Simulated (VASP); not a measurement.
## YN: stress against strain

YN (rock salt, Fm-3m, 14.750 Å³/atom and stress up to 0.16 GPa in the relaxed cell, cube axes along x, y and z) under an equal strain ε along x and y, with z held. PBE in VASP (plane waves, PAW), 600 eV, 12×12×12 Γ-centred mesh, Gaussian smearing 0.05 eV; ions are relaxed, or left where forces stay under 0.02 eV/Å, within the symmetry of each cell. Stress is positive for a compressed cell.

Here s stands for strain and y for stress xx.

```
strain (%)  stress xx (GPa)
----------  ---------------
-1.50                  6.39
-1.00                  4.07
-0.50                  1.89
0.00                  -0.16
0.50                  -2.07
1.00                  -3.86
1.50                  -5.53
3.00                      ?
```

Question: Using a straight line, estimate the missing y at s = 3.00 from the other rows, showing the fit.

Answer: Means: s 0, y 0.104. About the means, the sum of products is -27.790 and the sum of squares of s is 7.0000; the slope is their ratio. Least squares gives y = 0.104 - 3.9700·s. Residuals (row less fit): 0.331, -0.004, -0.199, -0.264, -0.189, 0.006, 0.321; standard error 0.267 (degrees of freedom: 5). The slope gives the elastic constants C11 + C12 = 397 ± 10 GPa (± standard error of the fit, which holds the terms cut off). At the withheld row, y = 0.104 - 3.9700 × 3.0 = -11.806 GPa. The calculation gives -9.89 GPa, 1.916 GPa above the prediction (11.8 % of the range of y with the withheld row included). The row lies outside the fitted rows, so this is an extrapolation. From the scatter of the fitted rows alone, a prediction at this place has a standard error of 0.417 GPa, so the miss is 4.6 times that.

A polynomial of degree 2 through the 12 other runs of the series gives -9.74 there, so most of the miss is curvature that the fit leaves out. Rows are the converged runs of the series near zero and its far end, less any whose ions stayed unrelaxed beside relaxed ones; series whose fitted rows scatter by over a few per cent of the range, as at a crossing or softening among them, aren't shown in this form. Most that stay on the fit to the last digits aren't either.
